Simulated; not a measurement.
Consider the following.

```
CELL_PARAMETERS angstrom
      3.53745     0.00000     0.00000
     -1.76873     3.06352     0.00000
      0.00000     0.00000    10.68997
ATOMIC_POSITIONS crystal
  S  0.00000 0.00000 0.99624
  Pt 0.33333 0.66667 0.88031
  S  0.66667 0.33333 0.76485
  S  0.00000 0.00000 0.49624
  Pt 0.66667 0.33333 0.38031
  S  0.33333 0.66667 0.26485
```

No spin polarisation.

All numbers come from r2SCAN+rVV10/PAW, spin-orbit coupling left out. k-mesh 11×11×3 (Γ-centred); smearing 0.05 eV (Fermi–Dirac).

Task: Predict the band gap and gap character.

Result: The band gap is 1.08 eV and the gap character (in this cell's own zone, which can be folded) is indirect, k = (0, 0.091, 0) in the run's primitive reciprocal basis → Γ–M (54 % along).

Spin-orbit coupling is missing from the scalar runs, and it is large for Pt. Each relaxation kept the symmetry of its starting cell; stability was not tested.
